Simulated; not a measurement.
Start of a relaxation of rock-salt YAs (0 0 1) on zinc-blende GaP (0 0 1) (film strained to the substrate, faces as cut), prepared with a machine-learned potential:

```
CELL_PARAMETERS angstrom
      3.89423     0.00000     0.00000
      0.00000     3.89423    -0.00405
      0.00000    -0.67735    27.17477
ATOMIC_POSITIONS crystal
  Ga 0.00000 0.03222 0.19211
  Ga 0.50000 0.51438 0.09030
  Ga 0.00000 0.06635 0.39511
  Ga 0.50000 0.54919 0.29371
  Ga 0.50000 0.57400 0.49692
  P  0.00000 0.52301 0.14105
  P  0.50000 0.00531 0.03989
  P  0.00000 0.55710 0.34457
  P  0.50000 0.04012 0.24276
  P  0.00000 0.64302 0.54645
  P  0.50000 0.07262 0.44568
  As 0.50000 0.95038 0.73205
  As 0.00000 0.42392 0.63337
  As 0.50000 0.99250 0.94973
  As 0.00000 0.47513 0.85452
  Y  0.00000 0.45256 0.74249
  Y  0.50000 0.92103 0.61805
  Y  0.00000 0.49732 0.97715
  Y  0.50000 0.97306 0.84338
```

These are PBE (plane waves to 420 eV, PAW) values and carry that method's errors. No spin–orbit coupling; the runs are not spin-polarised. Its k-point mesh 8×8×1, Fermi–Dirac width 0.05 eV.

Held fixed: cell quantities a, b, gamma; free forces relaxed under 0.04 eV/Å.

Task: What does it relax into, and how much energy is released?

Result: The energy falls by 0.648 eV, and the end has space group Pm, which the start had and the run cannot lower.

```
CELL_PARAMETERS angstrom
      3.89423     0.00000     0.00000
      0.00000     3.89395    -0.04618
      0.00000    -0.97170    26.82124
ATOMIC_POSITIONS crystal
  Ga 0.00000 0.93996 0.19149
  Ga 0.50000 0.39164 0.08843
  Ga 0.00000 0.00717 0.39693
  Ga 0.50000 0.47252 0.29421
  Ga 0.50000 0.53095 0.49994
  P  0.00000 0.42415 0.14066
  P  0.50000 0.88828 0.03619
  P  0.00000 0.49018 0.34622
  P  0.50000 0.95596 0.24351
  P  0.00000 0.66620 0.55071
  P  0.50000 0.01644 0.44902
  As 0.50000 0.04150 0.73380
  As 0.00000 0.42710 0.63047
  As 0.50000 0.18869 0.95318
  As 0.00000 0.57838 0.84885
  Y  0.00000 0.54562 0.74173
  Y  0.50000 0.93233 0.62479
  Y  0.00000 0.69369 0.96272
  Y  0.50000 0.07244 0.84646
```
